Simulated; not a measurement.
## Convergence test for a sheet of CdI₂ (3 atoms in the cell)

```
CdI2
1.0
    4.26968     0.00000     0.00000
   -2.13484     3.69765     0.00000
    0.00000     0.00000    17.44736
Cd I
1 2
Direct
  0.00000   0.00000   0.50000
  0.33333   0.66667   0.59879
  0.66667   0.33333   0.40121
```

Level of theory: LDA (PW92), PAW files made with PBE (plane waves).

The starting cell was generated: these elements placed on a structure prototype, without a prior relaxation; it need not be a known phase or ordering of this composition. Its lattice was rescaled in the plane by a random factor within 2.5 % of one. Spin-orbit coupling is off.

Held fixed: kpoints.mp_grid.grid = 6 6 1; hamiltonian.xc = lda; hamiltonian.pseudopotentials = {kind: paw} (the program's default PAW files); scf.occupations.method = cold; scf.occupations.width = 0.1 eV.

ΔF is the free energy per atom less that of the last row (28.0).

The series runs over vacuum between outermost atoms (Å) = 3.0; 4.0; 5.0; 6.0; 8.0; 10.0; 12.0; 14.0; 15.0; 18.0; 22.0; 28.0.

From which setting on does the energy stay within 0.5 meV/atom of the last one?

From vacuum between outermost atoms (Å) = 8.0 on; the one before it is off by 1.00 meV/atom.

```csv
vacuum between outermost atoms (Å),ΔF (meV/atom),largest force (eV/Å),gap on the mesh (eV),plane waves,iterations
3.0,-86.1,0.390,1.918,1959,8
4.0,-30.6,0.313,2.270,2299,8
5.0,-3.2,0.390,2.346,2615,9
6.0,1.00,0.410,2.320,2905,8
8.0,0.26,0.410,2.311,3513,7
10.0,0.02,0.409,2.310,4143,7
12.0,0.00,0.409,2.310,4761,7
14.0,0.00,0.409,2.310,5369,7
15.0,-0.01,0.409,2.310,5659,7
18.0,0.00,0.409,2.310,6629,7
22.0,0.00,0.409,2.310,7831,7
28.0,0.00,0.409,2.310,9675,8
```

Gaps are taken between levels on the mesh.

Keys are those of the program.
